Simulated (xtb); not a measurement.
xtb 6.7.1, GFN2-xTB: Mo(O)(S)(NMe2)2 (C[N](C)[Mo](=[O])(=[S])[N](C)C), 21 atoms. The geometry is a generated start, not checked to be a minimum at this level.

```yaml
method: GFN2-xTB
"--acc": 1 (default)
"--etemp (K)": 300 (default)
detailed input (--input): "none: ANC optimiser, Lindh (1995) Hessian, microcycle=20, maxdispl=1.0, hlow=0.01 (default)"
basis_functions: 60
valence_electrons: 56
```

```xyz
21

Mo     1.2298     0.2548     0.2235
O      2.4165     0.5109    -0.8873
S      1.8796     0.2981     2.2761
N     -0.1899     1.5138     0.0450
C     -0.4058     2.2672    -1.1761
C     -1.0785     1.9840     1.0914
H     -1.4360     2.1334    -1.5343
H     -0.2401     3.3416    -1.0074
H      0.2874     1.9173    -1.9469
H     -0.9099     3.0530     1.2904
H     -2.1297     1.8551     0.7958
H     -0.8984     1.4255     2.0147
N      0.4450    -1.4591    -0.0664
C     -0.4701    -2.0902     0.8647
C      0.8315    -2.3776    -1.1215
H     -1.3881    -2.4108     0.3487
H     -0.0047    -2.9783     1.3214
H     -0.7374    -1.3845     1.6624
H      1.3393    -3.2604    -0.7031
H     -0.0505    -2.7266    -1.6816
H      1.5100    -1.8674    -1.8097
```

Charge 0 and multiplicity 1 are set for this test and not shown to be the ground state.

The structure is relaxed from this start with --opt LEVEL for the levels crude, sloppy, loose, lax, normal, tight, vtight, extreme, once each. Up to the end of the extreme run atoms move by at most 0.23 Å along an axis.

### Question
Which level is enough to come within 5 meV of the tightest end point?

### Answer
lax: 6 cycles against 94, ending 3.8 meV above.

| level | cycles | energy above the extreme run (meV) | gradient norm (eV/Å) |
|---|---|---|---|
| crude | 1 | 7.1 | 0.19 |
| sloppy | 1 | 7.1 | 0.19 |
| loose | 1 | 7.1 | 0.19 |
| lax | 6 | 3.8 | 0.088 |
| normal | 13 | 1.9 | 0.013 |
| tight | 34 | 0.43 | 0.0039 |
| vtight | 44 | 0.22 | 0.0028 |
| extreme | 94 | — | 0.0016 |
